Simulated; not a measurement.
**Effect of biaxial strain −0.83 %, plane normal [111], relaxed out of plane on Mg2Sn**

Take Mg2Sn (space group Fm-3m, No. 225; a = 6.664 Å; relaxed with 0.1 eV smearing) as the base. Axes: x, y, z lie along the cube axes.

The change: biaxial strain −0.83 %, plane normal [111], relaxed out of plane (Cartesian); in-plane vectors clamped, the third vector and the atoms free.

Level of theory: LDA, PAW, 420 eV (no spin-orbit coupling). Settings: 15×15×15 k-points, 0.1 eV Fermi–Dirac smearing.

| quantity | base | changed | shift |
|---|---|---|---|
| volume per atom | 24.66 Å³ | 24.36 Å³ | -0.30 Å³ |
| space group | Fm-3m (No. 225) | R-3m (No. 166) | – |
| shortest interatomic distance | 2.886 Å | 2.869 Å | -0.017 Å |
| energy relative to the base (free energy F) | 0 meV/atom | +1.1 meV/atom | +1.1 meV/atom |
| pressure (mean of the normal stresses, compression positive) | 0.0 GPa | 0.6 GPa | +0.6 GPa |
| band gap | zero | zero | – |
| out-of-plane strain | – | +0.46 % | – |
| ratio −ε⊥/ε∥ | – | 0.55 | – |
| mean in-plane stress (compression positive) | – | +0.9 GPa | – |

Stability against distortions was not tested.
